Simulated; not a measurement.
The parent structure is GaAgS2 in the chalcopyrite structure (space group I-42d, No. 122; a = 5.6513 Å, c = 10.4988 Å). Axes: x, y, z lie along a, b, c of the conventional cell.

Now apply this change: compressive biaxial strain of 2.28 % in the plane normal to [001], as in epitaxy on a mismatched substrate; the out-of-plane cell vector and the atoms relax.

Levels (PAW): PBEsol (420 eV, scalar-relativistic without spin-orbit coupling); r2SCAN (500 eV, no SOC).

The geometry is relaxed with PBEsol.

| Quantity | Value |
|---|---|
| PBEsol width of the top valence band | 0.84 eV |
| PBEsol band gap | 0.94 eV |
| PBEsol gap character | direct at Γ |

With r2SCAN at the same geometry, the width of the top valence band is nearly the same (0.84 eV against 0.83 eV); the band gap grows by 0.57 eV, from 0.94 eV to 1.51 eV; the gap character stays direct at Γ.

Single points use the geometry relaxed with PBEsol. Whether these cells are dynamically stable was not tested.
